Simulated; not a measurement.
The reference is ZrSe2 in the CdI2 type structure (space group P-3m1, No. 164; a = 3.660 Å, c = 5.841 Å; layered, stacked along the Cartesian z axis; relaxed with 0.1 eV smearing). Axes: x lies along a and z along c of the hexagonal cell.

All numbers come from PBEsol-D3(BJ), PAW, 420 eV (without spin-orbit coupling).

Before the change:

Shortest interatomic distance: 2.655 Å

One thing is altered: uniaxial strain ε_zz = −2.00 %, all other strain components held at zero, atoms relaxed at fixed cell.

**Question.** Estimate the effect on the energy relative to the base.

**Answer.** The energy grows by 2.6 meV/atom.

**Question.** Estimate the effect on the shortest interatomic distance.

**Answer.** The shortest interatomic distance falls by 0.0059 Å to 2.650 Å.

**Question.** How does this affect the largest internal atomic displacement?

**Answer.** The largest internal atomic displacement is 0.022 Å.

**Question.** How does this affect the stress?

**Answer.** The stress (xx, yy, zz, yz, xz, xy; compression positive) comes out as (0.4, 0.4, 1.9, 0.0, 0.0, 0.0) GPa.

No phonon test of stability was made. All final runs are without spin polarisation.
